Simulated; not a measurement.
**CdS (zinc blende type) under epitaxial strain on (001)**

In-plane vectors held, the normal and the atoms relaxed at PBE; strains carry about 0.1 % of mesh error. Materials are held in the type named, stable or not.

Levels used, each named beside its values: PBE (plane waves to 420 eV, PAW); r2SCAN (plane waves to 500 eV, PAW); PBE with spin-orbit coupling (plane waves to 420 eV, PAW); HSE06 (plane waves to 420 eV, PAW); HSE06 with spin-orbit coupling (plane waves to 420 eV, PAW). Geometries and values that name no level are of the first. Values not marked SOC have no spin–orbit coupling; PBE gaps are too small against experiment. HSE06 ran on meshes of its own (5×5×3, 5×5×4, 4×4×3); its edges and gaps are taken over the mesh and over extra points off it, mostly where PBE has its edges.

| in-plane lattice of | strain a1 (%) | strain a2 (%) | strain along the normal (%) | PBE gap (eV) | HSE06 gap (eV) | HSE06+SOC gap (eV) |
|---|---|---|---|---|---|---|
| MgS | -3.84 | -3.84 | +5.24 | 0.98 | 1.99 | – |
| AlAs | -3.31 | -3.31 | +4.55 | 0.99 | 2.00 | – |
| ZnSe | -3.25 | -3.25 | +4.47 | 0.99 | 2.00 | – |
| Ge | -2.68 | -2.68 | ___ | 1.00 | 2.01 | – |
| CdS -1 % | -1.00 | -1.00 | +1.43 | 1.03 | 2.04 | 2.02 |
| InP | +0.59 | +0.59 | -0.80 | 1.01 | 2.01 | 2.00 |
| CdS +1 % | +1.00 | +1.00 | -1.39 | 0.98 | 1.98 | 1.97 |
| HgS | +1.13 | +1.13 | ___ | 0.98 | 1.98 | – |
| CdSe -3 % | +1.44 | +1.44 | -2.02 | 0.96 | 1.96 | 1.95 |
| CdSe -2 % | +2.48 | +2.48 | -3.56 | 0.90 | 1.90 | 1.90 |
| CdSe | +4.57 | +4.57 | -6.76 | 0.80 | 1.79 | 1.79 |
| AlSb | +5.09 | +5.09 | -7.59 | 0.78 | 1.77 | – |
| CdSe +2 % | +6.66 | +6.66 | -10.07 | 0.71 | 1.69 | 1.69 |
| CdSe +3 % | +7.71 | +7.71 | -11.79 | 0.67 | 1.65 | 1.65 |

Task: Some entries are withheld; supply them.

Result: 
- Ge, strain along the normal (%): +3.72
- HgS, strain along the normal (%): -1.58
